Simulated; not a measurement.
We consider SrRuO3 (Pm-3m, No. 221, 5 atoms in the cell; start mp-4346; a measured phase of this formula has another space group), described by LDA (PAW).

Numerical settings: plane-wave cutoff 520 eV, 14×14×14 k mesh, Fermi–Dirac smearing 0.05 eV, spin-polarised start, scalar-relativistic PAW data made under PBE.

Cell (relaxed at this level):

```
RuSrO3
1.0
    3.86620     0.00000     0.00000
    0.00000     3.86620     0.00000
    0.00000     0.00000     3.86620
Sr Ru O
1 1 3
Direct
  0.50000   0.50000   0.50000
  0.00000   0.00000   0.00000
  0.50000   0.00000   0.00000
  0.00000   0.50000   0.00000
  0.00000   0.00000   0.50000
```

### Question
Give the computed bulk modulus B0.

### Answer

bulk modulus B0: 210 GPa

Note: the run is ferromagnetic, with 0.85 μB per cell, and other magnetic orders were not searched for; the bulk modulus is −V dP/dV from two relaxed cells at ±2 % in volume; the relaxation could not lower the start's symmetry, so the cell can be a saddle point above a distorted one.

The result took very roughly 80 core-seconds.

A start named mp-… is a Materials Project structure, which need not be a measured phase.
